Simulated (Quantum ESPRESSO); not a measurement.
## Worked example: self-consistent single point of HgS (Fm-3m, 2 atoms in the cell) in Quantum ESPRESSO

Method: LDA (PZ), PSlibrary PAW (LDA) pseudopotentials (plane waves; Quantum ESPRESSO 7.5).

Input as run:

```fortran
&control
  calculation = 'scf'
  prefix = 'pwscf'
  outdir = './work'
  pseudo_dir = './'
  verbosity = 'high'
  tprnfor = .true.
  tstress = .true.
/
&system
  ibrav = 0
  nat = 2
  ntyp = 2
  ecutwfc = 50
  ecutrho = 450
  occupations = 'smearing'
  smearing = 'fermi-dirac'
  degauss = 0.0073499
/
&electrons
  conv_thr = 1.0d-10
/
ATOMIC_SPECIES
Hg   200.5920  Hg.pz-n-kjpaw_psl.1.0.0.UPF
S     32.0600  S.pz-n-kjpaw_psl.1.0.0.UPF
CELL_PARAMETERS angstrom
   0.0000000000     2.7768110000     2.7768110000
   2.7768110000     0.0000000000     2.7768110000
   2.7768110000     2.7768110000     0.0000000000
ATOMIC_POSITIONS crystal
Hg    0.0000000000    0.0000000000    0.0000000000
S     0.5000000000    0.5000000000    0.5000000000
K_POINTS automatic
5 5 5  0 0 0
```

The program printed (abridged):

```
     file Hg.pz-n-kjpaw_psl.1.0.0.UPF: wavefunction(s)  6S 5D renormalized
     file S.pz-n-kjpaw_psl.1.0.0.UPF: wavefunction(s)  3S 3P renormalized
     Message from routine setup:
     using ibrav=0 with symmetry is DISCOURAGED, use correct ibrav instead
     G-vector sticks info
     --------------------
     sticks:   dense  smooth     PW     G-vecs:    dense   smooth      PW
     Sum        1711     757    235                46367    13803    2277

     bravais-lattice index     =            0
     lattice parameter (alat)  =       7.4210  a.u.
     unit-cell volume          =     288.9785 (a.u.)^3
     number of atoms/cell      =            2
     number of atomic types    =            2
     number of electrons       =        18.00
     number of Kohn-Sham states=           13
     kinetic-energy cutoff     =      50.0000  Ry
     charge density cutoff     =     450.0000  Ry
     scf convergence threshold =      1.0E-10
     mixing beta               =       0.7000
     number of iterations used =            8  plain     mixing
     Exchange-correlation= SLA  PZ   NOGX NOGC
                           (   1   1   0   0   0   0   0)

     crystal axes: (cart. coord. in units of alat)
               a(1) = (   0.000000   0.707107   0.707107 )
               a(2) = (   0.707107   0.000000   0.707107 )
               a(3) = (   0.707107   0.707107   0.000000 )

     reciprocal axes: (cart. coord. in units 2 pi/alat)
               b(1) = ( -0.707107  0.707107  0.707107 )
               b(2) = (  0.707107 -0.707107  0.707107 )
               b(3) = (  0.707107  0.707107 -0.707107 )

     ./Hg.pz-n-kjpaw_psl.1.0.0.UPF
     Pseudo is Projector augmented-wave + core cor, Zval = 12.0
     Shape of augmentation charge: PSQ
     Using radial grid of 1279 points,  6 beta functions with:
     Q(r) pseudized with 0 coefficients

     ./S.pz-n-kjpaw_psl.1.0.0.UPF
     Pseudo is Projector augmented-wave + core cor, Zval =  6.0
     Shape of augmentation charge: PSQ
     Using radial grid of 1151 points,  6 beta functions with:
     Q(r) pseudized with 0 coefficients

     atomic species   valence    mass     pseudopotential
     Hg               12.00   200.59200     Hg( 1.00)
     S                 6.00    32.06000     S ( 1.00)

     48 Sym. Ops., with inversion, found

   Cartesian axes

     site n.     atom                  positions (alat units)
         1        Hg     tau(   1) = (   0.0000000   0.0000000   0.0000000  )
         2        S      tau(   2) = (   0.7071068   0.7071068   0.7071068  )

   Crystallographic axes

     site n.     atom                  positions (cryst. coord.)
         1        Hg     tau(   1) = (  0.0000000  0.0000000  0.0000000  )
         2        S      tau(   2) = (  0.5000000  0.5000000  0.5000000  )

     number of k points=    10  Fermi-Dirac smearing, width (Ry)=  0.0073
                       cart. coord. in units 2pi/alat
        k(    1) = (   0.0000000   0.0000000   0.0000000), wk =   0.0160000
        k(    2) = (   0.1414214   0.1414214  -0.1414214), wk =   0.1280000
        k(    3) = (   0.2828427   0.2828427  -0.2828427), wk =   0.1280000
   [... 7 lines left out ...]

     Dense  grid:    46367 G-vectors     FFT dimensions: (  54,  54,  54)

     Smooth grid:    13803 G-vectors     FFT dimensions: (  36,  36,  36)

     Initial potential from superposition of free atoms

     starting charge      17.9999, renormalised to      18.0000

     Self-consistent Calculation

     iteration #  1     ecut=    50.00 Ry     beta= 0.70
     Davidson diagonalization with overlap

---- Real-time Memory Report at c_bands before calling an iterative solver
           196 MiB given to the printing process from OS
            41 MiB allocation reported by mallinfo(arena+hblkhd)
------------------
     ethr =  1.00E-02,  avg # of iterations =  4.6

     Threshold (ethr) on eigenvalues was too large:
     Diagonalizing with lowered threshold

     Davidson diagonalization with overlap

---- Real-time Memory Report at c_bands before calling an iterative solver
           202 MiB given to the printing process from OS
            52 MiB allocation reported by mallinfo(arena+hblkhd)
------------------
     ethr =  5.37E-04,  avg # of iterations =  3.5

     total energy              =    -847.38694086 Ry
     estimated scf accuracy    <       0.09587339 Ry

     iteration #  2     ecut=    50.00 Ry     beta= 0.70
     Davidson diagonalization with overlap

---- Real-time Memory Report at c_bands before calling an iterative solver
           204 MiB given to the printing process from OS
            54 MiB allocation reported by mallinfo(arena+hblkhd)
------------------
     ethr =  5.33E-04,  avg # of iterations =  3.0

     total energy              =    -847.41853415 Ry
     estimated scf accuracy    <       0.07846634 Ry

     iteration #  3     ecut=    50.00 Ry     beta= 0.70
     Davidson diagonalization with overlap

---- Real-time Memory Report at c_bands before calling an iterative solver
           206 MiB given to the printing process from OS
            55 MiB allocation reported by mallinfo(arena+hblkhd)
------------------
     ethr =  4.36E-04,  avg # of iterations =  2.0

     total energy              =    -847.43450460 Ry
     estimated scf accuracy    <       0.00069962 Ry

   [... 9 blocks of this kind left out ...]

     iteration # 13     ecut=    50.00 Ry     beta= 0.70
     Davidson diagonalization with overlap

---- Real-time Memory Report at c_bands before calling an iterative solver
           209 MiB given to the printing process from OS
            58 MiB allocation reported by mallinfo(arena+hblkhd)
------------------
     ethr =  1.45E-11,  avg # of iterations =  2.6

     total energy              =    -847.43590289 Ry
     estimated scf accuracy    <          3.3E-10 Ry

     iteration # 14     ecut=    50.00 Ry     beta= 0.70
     Davidson diagonalization with overlap

---- Real-time Memory Report at c_bands before calling an iterative solver
           209 MiB given to the printing process from OS
            58 MiB allocation reported by mallinfo(arena+hblkhd)
------------------
     ethr =  1.83E-12,  avg # of iterations =  6.4

     End of self-consistent calculation

          k = 0.0000 0.0000 0.0000 (  1759 PWs)   bands (ev):

    -4.7722   2.2494   2.2494   2.2494   2.2499   2.2499   7.2214   7.2214
     7.2214   7.4487  17.9568  17.9568  17.9569

     occupation numbers
     1.0000   1.0000   1.0000   1.0000   1.0000   1.0000   1.0000   1.0000
     1.0000   1.0000   0.0000   0.0000   0.0000

          k = 0.1414 0.1414-0.1414 (  1748 PWs)   bands (ev):

    -4.4306   2.0229   2.0229   2.1148   2.3641   2.3641   4.8200   7.6782
     7.6782   9.9998  15.0985  16.2860  16.2860

     occupation numbers
     1.0000   1.0000   1.0000   1.0000   1.0000   1.0000   1.0000   0.9998
     0.9998   0.0000   0.0000   0.0000   0.0000

   [... 8 blocks of this kind left out ...]

     the Fermi energy is     8.5427 ev

!    total energy              =    -847.43590289 Ry
     estimated scf accuracy    <          1.9E-11 Ry
     smearing contrib. (-TS)   =      -0.00312671 Ry
     internal energy E=F+TS    =    -847.43277618 Ry

     The total energy is F=E-TS. E is the sum of the following terms:
     one-electron contribution =      -4.50776283 Ry
     hartree contribution      =      18.59368229 Ry
     xc contribution           =     -36.85034487 Ry
     ewald contribution        =     -93.58867328 Ry
     one-center paw contrib.   =    -731.07967749 Ry
      -> PAW hartree energy AE =      83.78963808 Ry
      -> PAW hartree energy PS =     -83.54363581 Ry
      -> PAW xc energy AE      =    -766.74341932 Ry
      -> PAW xc energy PS      =      35.41773955 Ry
      -> total E_H with PAW    =      18.83968456 Ry
      -> total E_XC with PAW   =    -768.17602464 Ry

     convergence has been achieved in  14 iterations

     Forces acting on atoms (cartesian axes, Ry/au):

     atom    1 type  1   force =     0.00000000   -0.00000000    0.00000000
     atom    2 type  2   force =     0.00000000    0.00000000    0.00000000

     Total force =     0.000000     Total SCF correction =     0.000000

          total   stress  (Ry/bohr**3)                   (kbar)     P=      -59.03
  -0.00040125  -0.00000000  -0.00000000          -59.03       -0.00       -0.00
   0.00000000  -0.00040125  -0.00000000            0.00      -59.03       -0.00
   0.00000000  -0.00000000  -0.00040125            0.00       -0.00      -59.03

   JOB DONE.
```

The run converged in 14 iterations.

The starting cell comes from a database of computed structures (which also holds hypothetical and non-ambient phases and stackings), without a prior relaxation at this level. Its lattice was rescaled by up to half a per cent. With a pressure of about -6 GPa the cell is away from its equilibrium volume at this level. The run gives no clean gap (levels at the Fermi energy touch, overlap or are partly filled at this smearing), which alone does not show that the compound is a metal.
